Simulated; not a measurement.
Base system: ZrSe2 in the CdI2 type structure (space group P-3m1, No. 164; a = 3.735 Å, c = 6.032 Å; layered, stacked along the Cartesian z axis).

Calculations: PBE-D3(BJ), PAW, 420 eV (without spin-orbit coupling).

Base values:

```
Property       Result
-------------  ------
Gap character  indirect, Γ → L
```

Perturbation: the cell is scaled by 1.0050 in all directions, atoms relaxed at fixed cell.

Q: Predict the new largest internal atomic displacement, valence-band top at Γ, gap character and energy relative to the base.

A: The largest internal atomic displacement amounts to 0.015 Å; the valence-band top at Γ (three highest levels, from the VBM) comes out as 0.00, -0.11, -0.11 eV; the gap character stays indirect, Γ → L (the gap widens from 0.02 to 0.09 eV); the energy goes up by 0.6 meV/atom.

The cells carry an imposed strain or load. No phonon test of stability was made. The final runs are not spin-polarised. PBE underestimates the gap of ZrSe2, which is a semiconductor in experiment.
